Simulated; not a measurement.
Seebeck coefficient (μV/K, mean over directions) of p-type SiO2 (P3_121) against carrier density, PBEsol, rigid bands. Computed gap 5.72 eV; densities at which minority carriers matter at this gap, or further valleys turn the trend, are left out. Conductivity mass 4.9 mₑ (harmonic mean over directions), N_v = 1.0e21 cm⁻³ at 300 K.

```
hole density  300 K       500 K
------------  -----  ----------
1e16 cm⁻³      1214  (withheld)
1e17 cm⁻³      1015  (withheld)
1e18 cm⁻³       817         853
3e18 cm⁻³       722  (withheld)
1e19 cm⁻³       618         655
3e19 cm⁻³       524         560
1e20 cm⁻³       420         456
3e20 cm⁻³       327         361
1e21 cm⁻³       225         257
```

Problem. What belongs in the gaps?

Solution. 
- 1e16 cm⁻³, 500 K: 1250
- 1e17 cm⁻³, 500 K: 1051
- 3e18 cm⁻³, 500 K: 758

Rigid bands with a gap fixed in temperature, one relaxation time for all states, no polarons or phonon drag, and whether or not such doping can be reached. Spin-orbit coupling is left out; where it splits the top of the valence band, N_v and the p-type Seebeck coefficient come out somewhat high without it.
